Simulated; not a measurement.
**A computed series for CsPbCl3: carrier doping**

Base system: CsPbCl3 in the cubic perovskite structure (space group Pm-3m, No. 221).

```yaml
crystal:
  lattice:
    - [5.73560, 0.00000, 0.00000]
    - [0.00000, 5.73560, 0.00000]
    - [0.00000, 0.00000, 5.73560]
  atoms:
    - { symbol: Cs, position: [0.00000, 0.00000, 0.00000] }
    - { symbol: Pb, position: [0.50000, 0.50000, 0.50000] }
    - { symbol: Cl, position: [0.00000, 0.50000, 0.50000] }
    - { symbol: Cl, position: [0.50000, 0.50000, 0.00000] }
    - { symbol: Cl, position: [0.50000, 0.00000, 0.50000] }
```

Carriers are added at fixed cell with a uniform background; the Fermi–Dirac width is that of 300 K.

All numbers come from PBE/PAW, spin-orbit coupling left out.

Notes on the quantities. Fermi level from band edge: Fermi level relative to the doped band's edge (positive inside the band; to 0.05 eV).

```
change                    Fermi level from band edge  gap between the host's bands
------------------------  --------------------------  ----------------------------
undoped                                            –                       2.21 eV
electrons 2.0×10^21 cm⁻³                    +0.50 eV                       2.20 eV
electrons 3.0×10^21 cm⁻³                    +0.60 eV                       2.19 eV
electrons 5.0×10^21 cm⁻³                    +0.75 eV                       2.14 eV
holes 2.0×10^21 cm⁻³                        +0.95 eV                       2.29 eV
holes 3.0×10^21 cm⁻³                        +1.10 eV                       2.33 eV
holes 5.0×10^21 cm⁻³                        +1.30 eV                       2.43 eV
```

Carriers are added with a uniform compensating background; total energy and stress of such cells depend on the potential's zero and are not compared; many-body gap narrowing is missing at this level. With Pb present, leaving out spin-orbit coupling can change the band edges. Stability against distortions was not tested. Many cubic perovskites are stable only at high temperature; tilts and polar distortions were not tested. This is not the structure that CsPbCl3 has at room temperature and ambient pressure.
